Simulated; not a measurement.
## PbS (C2, No. 5, 4 atoms in the cell; start mp-561320; a measured phase of this formula has another space group)

Method: r²SCAN (plane waves, PAW).

Settings: plane-wave cutoff 500 eV, 10×10×1 k mesh (along the axes of the cell as run), Fermi–Dirac smearing 0.05 eV, scalar-relativistic PAW data made under PBE.

Cell (relaxed at this level):

```
CELL_PARAMETERS angstrom
      2.98164    -2.98439     0.00050
      2.98164     2.98439     0.00050
     -2.09380     0.00000    22.20605
ATOMIC_POSITIONS crystal
  Pb 0.73203 0.72144 0.93537
  Pb 0.27856 0.26797 0.06463
  S  0.24532 0.21532 0.94499
  S  0.78468 0.75468 0.05501
```

- band gap = 2.16 eV (on the SCF k mesh)

Note: the relaxation could not lower the start's symmetry, so the cell can be a saddle point above a distorted one; the cell is a hypothetical one that holds a single thin PbS sheet, with most of its 22 Å long axis empty, so the gap is that of a nearly isolated sheet and not of bulk PbS, and the spacing between sheets has no physical meaning.

Spin–orbit coupling is not included; with these elements it can move the gap by several tenths of an eV or more.

Static lattice: no zero-point or thermal effects.

The result took about 2.7 core-minutes (a rough figure).

A start named mp-… is a Materials Project structure, which need not be a measured phase.

The program is an electronic-structure code.
